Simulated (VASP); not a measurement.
**LiF: energy against strain**

LiF (rock salt, Fm-3m, 8.338 Å³/atom in the unstrained cell, which is slightly smaller than the cell of lowest energy, so the energy has a slope at zero strain; cube axes along x, y and z) under an equal strain ε along x and y, with z held. PBE in VASP (plane waves, PAW), 600 eV, 14×14×14 Γ-centred mesh, Gaussian smearing 0.05 eV; ions are relaxed, or left where forces stay under 0.02 eV/Å, within the symmetry of each cell.

Here s stands for strain and y for E less E0.

| strain (%) | E less E0 (meV/atom) |
|---|---|
| -3.00 | ? |
| -1.50 | 3.03 |
| -1.00 | 1.55 |
| -0.50 | 0.56 |
| 0.00 | 0.00 |
| 0.50 | -0.12 |
| 1.00 | 0.17 |
| 1.50 | 0.83 |

**Question.** Using a parabola, estimate the missing y at s = -3.00 from the other rows, showing the fit.

**Answer.** Least squares gives y = 0.004 - 0.7171·s + 0.8562·s². Residuals (row less fit): 0.024, -0.027, -0.017, -0.004, 0.020, 0.027, -0.025; standard error 0.029 (degrees of freedom: 4). Twice the quadratic coefficient over the volume, 2 × 0.8562 meV × 10⁴ × 0.1602 / 8.338 Å³, is the elastic constants 2(C11 + C12) = 329 ± 5 GPa (± standard error of the fit, which holds the terms cut off). At the withheld row, y = 0.004 - 0.7171 × (-3.0) + 0.8562 × (-3.0)² = 9.861 meV/atom. The calculation gives 10.57 meV/atom, 0.709 meV/atom above the prediction (6.6 % of the range of y in the table). The row lies outside the fitted rows, so this is an extrapolation. From the scatter of the fitted rows alone, a prediction at this place has a standard error of 0.111 meV/atom, so the miss is 6.4 times that.

A polynomial of degree 3 through the 12 other runs of the series gives 10.55 there, so most of the miss is curvature that the fit leaves out. Rows are the converged runs of the series near zero and its far end, less any whose ions stayed unrelaxed beside relaxed ones; series whose fitted rows scatter by over a few per cent of the range, as at a crossing or softening among them, aren't shown in this form. Most that stay on the fit to the last digits aren't either.
